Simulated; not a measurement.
# A computed series for Ge: thickness series

Consider Ge in the diamond structure (space group Fd-3m, No. 227; a = 5.762 Å). Axes: x, y, z lie along the cube axes.

Free-standing slabs (2 atom(s) a layer) normal to [110] with 15 Å of vacuum; in-plane cell held at bulk.

Method: PBE, no spin-orbit coupling.

Notes on the quantities. excess energy per area of both faces: slab less bulk energy over the cell's area: twice a surface energy; uncertain by up to 0.10 J/m²; layer's space group: with vacuum.

```json
[
 {"change": "1 layer", "excess energy per area of both faces": "–", "layer's space group": "Pmma (No. 51)", "thickness between the outermost nuclei": "–"},
 {"change": "2 layers", "excess energy per area of both faces": "1.73 J/m²", "layer's space group": "Pmna (No. 53)", "thickness between the outermost nuclei": "1.92 Å"},
 {"change": "3 layers", "excess energy per area of both faces": "2.08 J/m²", "layer's space group": "Pmma (No. 51)", "thickness between the outermost nuclei": "3.99 Å"},
 {"change": "4 layers", "excess energy per area of both faces": "2.27 J/m²", "layer's space group": "Pmna (No. 53)", "thickness between the outermost nuclei": "6.14 Å"},
 {"change": "5 layers", "excess energy per area of both faces": "2.4 J/m²", "layer's space group": "Pmma (No. 51)", "thickness between the outermost nuclei": "8.15 Å"},
 {"change": "6 layers", "excess energy per area of both faces": "2.5 J/m²", "layer's space group": "Pmna (No. 53)", "thickness between the outermost nuclei": "10.28 Å"},
 {"change": "7 layers", "excess energy per area of both faces": "2.5 J/m²", "layer's space group": "Pmma (No. 51)", "thickness between the outermost nuclei": "12.32 Å"}
]
```

The excess energy carries the mismatch between the slab's and the bulk's meshes. Whether these cells are dynamically stable was not tested.
